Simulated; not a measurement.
**Response to strain in CsSnI3**

Start from CsSnI3 in the cubic perovskite structure (space group Pm-3m, No. 221).

```yaml
crystal:
  lattice:
    - [6.27133, 0.00000, 0.00000]
    - [0.00000, 6.27133, 0.00000]
    - [0.00000, 0.00000, 6.27133]
  atoms:
    - { symbol: Cs, position: [0.00000, 0.00000, 0.00000] }
    - { symbol: Sn, position: [0.50000, 0.50000, 0.50000] }
    - { symbol: I, position: [0.00000, 0.50000, 0.50000] }
    - { symbol: I, position: [0.50000, 0.50000, 0.00000] }
    - { symbol: I, position: [0.50000, 0.00000, 0.50000] }
```

Cartesian axes are those of the cell as printed.

Strains are applied to the cell and any free atomic positions relax; under stress the whole cell relaxes.

Levels (PAW): PBE (420 eV, no SOC); PBEsol (420 eV, no spin-orbit coupling).

The base cell above is that of PBE; each level relaxes its own structures.

Notes on the quantities. energy relative to the base: free energy F.

```csv
case,"energy relative to the base, PBE","energy relative to the base, PBEsol"
isotropic strain +3.43 %,+19 meV/atom,+24 meV/atom
tensor shear ε_xy = +1.63 %,+0.7 meV/atom,+0.7 meV/atom
"uniaxial stress, 0.5 GPa compression along x",+0.9 meV/atom,+0.8 meV/atom
```

The two levels differ by at most about 4.8 meV/atom, under isotropic strain. Much of that isn't due to the functional: the PBE base is still slightly compressed (residual pressure 0.11 GPa, against almost none for PBEsol), which makes its expansion look cheaper. They put the cases in the same order.

Beyond what the load breaks, stability against distortions was not tested. The final runs are not spin-polarised. Many cubic perovskites are stable only at high temperature; tilts and polar distortions were not tested.
